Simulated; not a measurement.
Pt, response to strain

The reference is Pt in the fcc (Cu type) structure (space group Fm-3m, No. 225; a = 3.9418 Å; relaxed with 0.1 eV smearing). Axes: x, y, z lie along the cube axes.

Strains are applied to the cell and any free atomic positions relax; under biaxial strain the out-of-plane vector relaxes too.

All numbers come from r2SCAN, no spin-orbit coupling.

Candidates:
(a) biaxial strain −2.00 %, plane normal [001], relaxed out of plane
(b) biaxial strain −2.50 %, plane normal [001], relaxed out of plane
(c) biaxial strain −3.00 %, plane normal [001], relaxed out of plane

Q: Order them by out-of-plane strain, lowest first.

A: (a) biaxial strain −2.00 %, plane normal [001], relaxed out of plane (+2.84 %), (b) biaxial strain −2.50 %, plane normal [001], relaxed out of plane (+3.56 %), (c) biaxial strain −3.00 %, plane normal [001], relaxed out of plane (+4.29 %)

Whether these cells are dynamically stable was not tested. All final runs are without spin polarisation.
